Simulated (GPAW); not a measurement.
GPAW run on InP (R3m, 2 atoms in the cell): self-consistent single point

Computed with LDA (Perdew-Wang 92), GPAW PAW datasets LDA (gpaw-data 1.0.1) (plane waves; GPAW).

Input:

```python
from ase import Atoms
from ase.units import GPa
from gpaw import GPAW

atoms = Atoms(['In', 'P'],
              cell=[[0.000000, 2.926195, 2.926195],
                    [2.926195, 0.000000, 2.926195],
                    [2.926195, 2.926195, 0.000000]],
              scaled_positions=[[0.004933, 0.004933, 0.004933],
                                [0.250000, 0.250000, 0.250000]],
              pbc=True)

calc = GPAW(mode={'name': 'pw', 'ecut': 550},
            xc='LDA',
            kpts=(5, 5, 5),
            occupations={'name': 'fermi-dirac', 'width': 0.02},
            nbands=-4,
            convergence={'density': 1e-05, 'bands': -2},
            symmetry={'symmorphic': False, 'tolerance': 0.0005},
            maxiter=100,
            txt='-')

atoms.calc = calc

energy = atoms.get_potential_energy()
print('Energy (eV):', round(energy, 6))
forces = atoms.get_forces()
print('Forces (eV/Ang):')
print(forces.round(5))
stress = atoms.get_stress()
print('Stress (GPa, Voigt):', (stress / GPa).round(4))
```

The program printed (abridged):

```
Input parameters:
  convergence: {bands: -2,
                density: 1e-05}
  kpts: [5 5 5]
  maxiter: 100
  mode: {ecut: 550,
         name: pw}
  nbands: -4
  occupations: {name: fermi-dirac,
                width: 0.02}
  symmetry: {symmorphic: False,
             tolerance: 0.0005}

species:
  In:
    name: Indium
    Z: 49.0
    valence: 13
    core: 36
    charge: 0.0
    file: In.LDA.gz

    # Using partial waves for In as LCAO basis

  P:
    name: Phosphorus
    Z: 15.0
    valence: 5
    core: 10
    charge: 0.0
    file: P.LDA.gz

    # Using partial waves for P as LCAO basis

Reference energy: -169106.896229  # eV

Spin-paired calculation

Convergence criteria:
 Maximum [total energy] change in last 3 cyles: 0.0005 eV / valence electron
 Maximum integral of absolute [dens]ity change: 1e-05 electrons / valence electron
 Maximum integral of absolute [eigenst]ate change: 4e-08 eV^2 / valence electron
 Maximum number of scf [iter]ations: 100

Symmetries present (total): 6
Symmetries with fractional translations: 0
125 k-points: 5 x 5 x 5 Monkhorst-Pack grid
19 k-points in the irreducible part of the Brillouin zone
       k-points in crystal coordinates                weights
   0:     0.00000000    0.00000000    0.00000000          1/125
   1:     0.20000000    0.00000000   -0.20000000          6/125
   2:     0.20000000    0.00000000    0.00000000          6/125
   [... 7 lines left out ...]
          ...
  18:     0.40000000    0.40000000    0.40000000          2/125

Wave functions: Plane wave expansion
  Cutoff energy: 550.000 eV
  Number of coefficients (min, max): 1459, 1479
  Pulay-stress correction: 0.000000 eV/Ang^3 (de/decut=0.000000)

Occupation numbers: Fermi-Dirac:
  width: 0.0200  # eV

Eigensolver

Densities:
  Coarse grid: 24*24*24 grid
  Fine grid: 48*48*48 grid
  Total Charge: 0.000000

Density mixing:
  Method: separate
  Backend: pulay
  Linear mixing parameter: 0.05
  old densities: 5
  Damping of long wavelength oscillations: 50

Hamiltonian:
  XC and Coulomb potentials evaluated on a 48*48*48 grid
  External potential:
    NoExternalPotential

Number of atoms: 2
Number of atomic orbitals: 13
Number of bands in calculation: 13
Number of valence electrons: 18
Bands to converge: 11

Density initialized from atomic densities
  13 bands from LCAO basis set

Atomic positions and initial magnetic moments

Positions:
   0 In     0.028870    0.028870    0.028870    ( 0.0000,  0.0000,  0.0000)
   1 P      1.463097    1.463097    1.463097    ( 0.0000,  0.0000,  0.0000)

Unit cell:
           periodic     x           y           z      points  spacing
  1. axis:    yes    0.000000    2.926195    2.926195    24     0.1408
  2. axis:    yes    2.926195    0.000000    2.926195    24     0.1408
  3. axis:    yes    2.926195    2.926195    0.000000    24     0.1408

  Lengths:   4.138265   4.138265   4.138265
  Angles:   60.000000  60.000000  60.000000

Effective grid spacing dv^(1/3) = 0.1536

     iter     time        total  log10-change:
                         energy   eigst   dens
iter:   1 --:--:--   -10.233383   +0.68
iter:   2 --:--:--   -10.168135   -0.57  -1.13
iter:   3 --:--:--    -9.875063   -1.16  -1.16
iter:   4 --:--:--    -9.871941   -2.44  -1.53
iter:   5 --:--:--    -9.870188c  -2.53  -1.55
iter:   6 --:--:--    -9.858859   -2.96  -2.07
iter:   7 --:--:--    -9.859401   -4.22  -2.58
iter:   8 --:--:--    -9.858359c  -3.63  -2.49
iter:   9 --:--:--    -9.858358c  -5.09  -3.30
iter:  10 --:--:--    -9.858213c  -5.14  -3.38
iter:  11 --:--:--    -9.858201c  -5.56  -3.61
iter:  12 --:--:--    -9.858201c  -6.97  -4.07
iter:  13 --:--:--    -9.858201c  -7.68c -4.14
iter:  14 --:--:--    -9.858202c  -7.70c -4.14
iter:  15 --:--:--    -9.858201c  -8.06c -4.17
iter:  16 --:--:--    -9.858201c  -6.98  -4.24
iter:  17 --:--:--    -9.858201c  -8.55c -4.54
iter:  18 --:--:--    -9.858201c  -8.56c -4.76
iter:  19 --:--:--    -9.858201c  -9.49c -5.06c

Converged after 19 iterations.

Dipole moment: (-3.457002, -3.457002, -3.457002) |e|*Ang

Energy contributions relative to reference atoms: (reference = -169106.896229)

Kinetic:        +19.539785
Potential:      -17.927542
External:        +0.000000
XC:             -11.577141
Entropy (-ST):   -0.000000
Local:           +0.106697
SIC:             +0.000000
--------------------------
Free energy:     -9.858201
Extrapolated:    -9.858201

Showing only first 2 kpts
 Kpt  Band  Eigenvalues  Occupancy
  0     7      4.79317    1.99998
  0     8      4.79317    1.99998
  0     9      5.23314    0.00005
  0    10      8.62251    0.00000

  1     7      2.46050    2.00000
  1     8      4.00806    2.00000
  1     9      7.46500    0.00000
  1    10      9.36296    0.00000

Fermi level: 5.02009

Gap: 0.440 eV
Transition (v -> c):
  (s=0, k=0, n=8, [0.00, 0.00, 0.00]) -> (s=0, k=0, n=9, [0.00, 0.00, 0.00])
No difference between direct/indirect transitions
Energy (eV): -9.858201

Forces in eV/Ang:
  0 In   -0.25239   -0.25239   -0.25239
  1 P     0.25217    0.25217    0.25217

Stress tensor:
     0.007569    -0.004760    -0.004760
    -0.004760     0.007569    -0.004760
    -0.004760    -0.004760     0.007569
Stress (GPa, Voigt): [ 1.2127  1.2127  1.2127 -0.7626 -0.7626 -0.7626]
```

The run converged in 19 iterations. GPAW prints stress with tension positive.

The starting cell has typed, rounded lattice constants, without a prior relaxation at this level. Its lattice was rescaled by up to half a per cent. One atom was moved a little off its site on purpose.
